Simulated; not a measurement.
AlP (F-43m), PBEsol with spin-orbit coupling, rigid bands: band gap 1.43 eV, N_c = 1.72e19 cm⁻³ and N_v = 5.59e19 cm⁻³ at 300 K, conductivity masses of 0.333 mₑ (electrons) and 0.685 mₑ (holes). Take k_BT = 0.02585 eV.

Find the intrinsic carrier density and the intrinsic Fermi level.

n_i = √(N_c N_v) exp(−E_g/2k_BT) = 3.10e19 × exp(−27.66) = 3.0e7 cm⁻³. The level lies (k_BT/2) ln(N_v/N_c) = 15 meV from mid-gap (positive towards the conduction band). Each 0.1 eV added to the gap lowers n_i by a factor of 6.9.

What built-in voltage has an abrupt junction with N_A = 1e17 and N_D = 1e18 cm⁻³, all dopants ionised?

V_bi = E_g/e − (k_BT/e) ln(N_c N_v/(N_A N_D)) = 1.43 − 0.02585 × 9.17 = 1.19 V. It follows the computed gap one for one.

What thermal injection velocity √(2k_BT/πm) limits a ballistic channel?

9.32e6 cm/s for electrons and 6.50e6 cm/s for holes, a ratio of √(m_h/m_e) = 1.43, for dilute carriers.

Rigid, parabolic bands with the computed gap; masses take one relaxation time for all states.
